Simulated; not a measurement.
End structure of a constructed model of the (111)B surface of zinc-blende InSb (in the relaxation 3 In–In, 6 In–Sb bonds formed; 3 In–In bonds broke), Sb-terminated, 2x2, started with an In trimer that came apart into three separate In adatoms (bottom of the slab: 3 H on 4 bottom sites):

```
CELL_PARAMETERS angstrom
      9.38685     0.00000     0.00000
     -4.69342     8.12925     0.00000
      0.00000     0.00000    33.00000
ATOMIC_POSITIONS crystal
  In 0.32858 0.17142 0.29415
  In 0.84180 0.17143 0.29417
  In 0.32857 0.65820 0.29417
  In 0.83301 0.66699 0.31509
  Sb 0.16636 0.33364 0.32716
  Sb 0.66002 0.32121 0.32597
  Sb 0.17879 0.83998 0.32597
  Sb 0.66014 0.83986 0.32597
  In 0.16667 0.33333 0.41324
  In 0.66667 0.33333 0.41324
  In 0.16667 0.83333 0.41324
  In 0.66667 0.83333 0.41324
  Sb 0.00000 0.00000 0.44228
  Sb 0.50000 0.00000 0.44228
  Sb 0.00000 0.50000 0.44228
  Sb 0.50000 0.50000 0.44228
  In 0.99467 0.99115 0.52942
  In 0.49937 0.00063 0.52895
  In 0.99466 0.50534 0.52937
  In 0.50885 0.50533 0.52942
  Sb 0.33192 0.16808 0.55575
  Sb 0.83429 0.16818 0.55574
  Sb 0.33182 0.66571 0.55574
  Sb 0.83267 0.66733 0.56447
  In 0.33733 0.16267 0.64154
  In 0.82227 0.16246 0.64158
  In 0.33754 0.67773 0.64158
  In 0.83221 0.66779 0.65435
  Sb 0.16573 0.33427 0.67680
  Sb 0.66150 0.32581 0.68204
  Sb 0.17419 0.83850 0.68204
  Sb 0.66136 0.83864 0.68219
  H  0.33108 0.16892 0.24130
  H  0.83686 0.16887 0.24131
  H  0.33113 0.66314 0.24131
  In 0.32799 0.17201 0.74040
  In 0.32745 0.65854 0.74046
  In 0.84146 0.17255 0.74046
```

Model: 38-atom slab, 17.0 Å thick at the start with caps and adatoms, 3x3x1 mesh, Fermi-Dirac 0.025 eV, dipole correction, 8 atoms held, the rest relaxed; held to the start's symmetry, so lower structures may exist; no spin, no spin-orbit, no U. It is one candidate, not shown to be the stable structure of the face.

### Question
What is the computed gap of the slab on its k-mesh (PBE)?

### Answer
0.43 eV

### Question
What highest filled level below the top vacuum level does PBE give?

### Answer
3.99 eV
